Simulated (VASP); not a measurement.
ZrC: stress against strain

ZrC (rock salt, Fm-3m, 13.069 Å³/atom and stress up to 0.18 GPa in the relaxed cell, cube axes along x, y and z) under a strain ε along a cube axis (axis z), the other axes held. PBE in VASP (plane waves, PAW), 600 eV, 16×16×16 Γ-centred mesh, Methfessel-Paxton smearing 0.10 eV; ions are relaxed, or left where forces stay under 0.02 eV/Å, within the symmetry of each cell. Stress is positive for a compressed cell.

Here s stands for strain and y for stress zz.

```
strain (%)  stress zz (GPa)
----------  ---------------
-3.00                     ?
-1.50                  7.17
-1.00                  4.57
-0.50                  2.12
0.00                  -0.18
0.50                  -2.35
1.00                  -4.40
1.50                  -6.36
```

### Question
Fit y against s with a straight line, and predict the withheld value at s = -3.00.

### Answer
Means: s 0, y 0.081. About the means, the sum of products is -31.500 and the sum of squares of s is 7.0000; the slope is their ratio. Least squares gives y = 0.081 - 4.5000·s. Residuals (row less fit): 0.339, -0.011, -0.211, -0.261, -0.181, 0.019, 0.309; standard error 0.267 (degrees of freedom: 5). The slope gives the elastic constant C11 = about 450 GPa. At the withheld row, y = 0.081 - 4.5000 × (-3.0) = 13.581 GPa. The calculation gives 15.92 GPa, 2.339 GPa above the prediction (10.5 % of the range of y in the table). The row lies outside the fitted rows, so this is an extrapolation. From the scatter of the fitted rows alone, a prediction at this place has a standard error of 0.416 GPa, so the miss is 5.6 times that.

A polynomial of degree 2 through the 12 other runs of the series gives 15.70 there, so most of the miss is curvature that the fit leaves out. In a metal these values are sensitive to mesh and smearing; energies are taken to zero smearing, stresses follow the free energy. The runs aren't spin-polarised. Rows are the converged runs of the series near zero and its far end, less any whose ions stayed unrelaxed beside relaxed ones; series whose fitted rows scatter by over a few per cent of the range, as at a crossing or softening among them, aren't shown in this form. Most that stay on the fit to the last digits aren't either.
